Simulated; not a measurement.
Base system: MgO in the wurtzite structure (space group P6_3mc, No. 186; a = 3.303 Å, c = 5.021 Å; a cell from a computed database, its experimental status unchecked). Axes: x lies along a and z along c of the hexagonal cell.

Modification: the cell is stretched by 4.88 % along z with no lateral relaxation, atoms relaxed at fixed cell.

Levels (PAW): PBEsol (420 eV, no spin-orbit coupling); r2SCAN (500 eV, spin-orbit coupling left out).

The geometry is relaxed with PBEsol.

```
Quantity                      Result
--------------------  --------------
PBEsol gap character     direct at Γ
PBEsol band gap              3.28 eV
PBEsol pressure           -46.2 kbar
PBEsol electron mass  0.33 mₑ (at Γ)
```

Problem. How does going to r2SCAN change the gap character, band gap, pressure and electron mass?

Solution. The gap character remains direct at Γ; the band gap goes up by 0.78 eV to 4.06 eV; the pressure decreases by 9.9 kbar, from -46.2 kbar to -56.1 kbar; the electron mass goes from 0.33 mₑ (at Γ) to 0.35 mₑ (at Γ).

Single points use the geometry relaxed with PBEsol. Their cutoffs differ, which shifts pressures a little. The cells carry an imposed strain or load. Masses are band curvatures over ±0.01 Å⁻¹ around the edge. No phonon test of stability was made. This is not the structure that MgO has at room temperature and ambient pressure.
